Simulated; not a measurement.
We consider SiO₂ (P4₃2₁2, No. 96), described by PBE (PAW).

Run with plane-wave cutoff 520 eV, scalar-relativistic PAW data made under PBE.

Computed at the level's own relaxed cell.

### Question
Give the computed lattice parameter a and lattice parameter c.

### Answer

- lattice parameter a = 5.086 Å
- lattice parameter c = 7.104 Å

Note: the volume lies 7 % above that of the published cell.
